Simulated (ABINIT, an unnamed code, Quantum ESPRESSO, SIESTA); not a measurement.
# NbC (Fm-3m, 2 atoms in the cell) computed with different codes at matched settings

Self-consistent single point.

```
CELL_PARAMETERS angstrom
      0.00000     2.25405     2.25405
      2.25405     0.00000     2.25405
      2.25405     2.25405     0.00000
ATOMIC_POSITIONS crystal
  Nb 0.00000 0.00000 0.00000
  C  0.50000 0.50000 0.50000
```

Shared settings, as the unnamed code writes them: kpoints.mp_grid.grid = 5 5 5; scf.occupations.method = gaussian; scf.occupations.width = 0.1 eV. Potentials and cutoffs stand in the table.

| code | model | pressure (GPa) | cutoff |
|---|---|---|---|
| ABINIT | PBEsol, PAW (JTH v2.0 PBE PAW, files made for PBE) | -12.12 | 21 Ha |
| SIESTA | GGA PBEsol, numerical atomic orbitals DZP, PseudoDojo PBEsol standard norm-conserving potentials (rewritten from UPF to PSML) | -9.94 | grid 300 Ry |
| unnamed code | PBEsol, PAW files made with PBE | -11.70 | default |
| Quantum ESPRESSO | PBEsol, PseudoDojo standard norm-conserving (PBESOL) pseudopotentials | -11.19 | 85 Ry |

On the unnamed code's run: spin polarisation is off.

The spread over the programs that give each value: pressure within 2.18 GPa.

SIESTA uses small atom-centred bases, whose incompleteness enters pressures, forces and empty levels differently from a plane-wave cutoff. The unnamed code's pressure is given at a fixed set of plane waves, as the other plane-wave codes print theirs; with its correction for the finite basis it is -11.56 GPa. In the pressure, SIESTA (by 1.76) lies more than 1 GPa from the median of the plane-wave programs.

On the base mesh (17 17 17) the same programs gave: the unnamed code pressure -11.64 GPa; Quantum ESPRESSO pressure -11.14 GPa; ABINIT pressure -12.07 GPa; SIESTA pressure -9.93 GPa.

The starting cell comes from a database of computed structures (which also holds hypothetical and non-ambient phases and stackings), without a prior relaxation at this level.

Left out of this page: GPAW, Elk and FLEUR (not drawn, or without a comparable value).

Keys are those of the unnamed code.
